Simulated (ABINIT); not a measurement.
# σxx against uniaxial strain in zinc-blende GaAs (space group 216): C11 (ABINIT, LDA)

```
CELL_PARAMETERS angstrom
      0.00000     2.80073     2.80073
      2.75872     0.00000     2.80073
      2.75872     2.80073     0.00000
ATOMIC_POSITIONS crystal
  Ga 0.00000 0.00000 0.00000
  As 0.75000 0.75000 0.75000
```

Level of theory: LDA (PW92), norm-conserving pseudopotentials (PseudoDojo nc-sr-04 LDA standard) (plane waves; ABINIT). Settings: pseudos = [Ga.upf, As.upf]; ecut = 52 Ha; occopt = 3; tsmear = 0.01 eV; ngkpt = 12 12 12; nshiftk = 1; shiftk = 0 0 0; potentials = PseudoDojo nc-sr-04 LDA standard; nband = 19; kptopt = 1; nstep = 100; toldfe = 1e-09 Ha. The cell above is the first row's. The rows stretch one cube axis (x) by the strain ε and hold the other two. Stress is positive in tension. In all rows fractional positions and the k mesh are held.

```
ε (%)  σxx (GPa)
-----  ---------
-1.5           ?
-1.0       -1.18
-0.5       -0.59
0.0         0.00
0.5         0.58
1.0         1.15
1.5         1.72
2.0         2.28
```

### Question
Fit σxx against ε with a parabola, and predict the withheld value at ε = -1.5.

### Answer
Least squares gives σxx = -0.001 + 1.1664·ε - 0.0129·ε². Residuals (row less fit): 0.000, -0.003, 0.001, 0.001, -0.003, 0.000, 0.000; standard error 0.002 (degrees of freedom: 4). The slope at ε = 0, 1.1664 GPa per cent, gives C11 ≈ 100 × 1.1664 = 117 GPa, for the static lattice. At the withheld row, σxx = -0.001 + 1.1664 × (-1.5) - 0.0129 × (-1.5)² = -1.780 GPa. The calculation gives -1.79 GPa, 0.010 GPa below the prediction (0.2 % of the range of σxx in the table). The row lies outside the fitted rows, so this is an extrapolation.

Carrying the step between the two nearest rows on in a straight line would have given -1.77, off by 0.02; series whose last step already gives the withheld value aren't shown. The reference cell has the volume at which an earlier scan in this program and functional put its minimum by a fit. The runs keep the symmetry of the cell, so they don't test it for distortions. The unstrained cell stands at a pressure of 0.00 GPa, and the constants belong to that pressure. By symmetry this strain leaves no force on the atoms; the largest in the rows is 0.000 eV/Å. Cutoffs and mesh are single choices, not tested for convergence of this quantity. Series with a scatter that would blur these digits, or in which a gap closes, are not shown. Strain series were run only where this level's volume lies within 10 % of a first guess from the measured size.
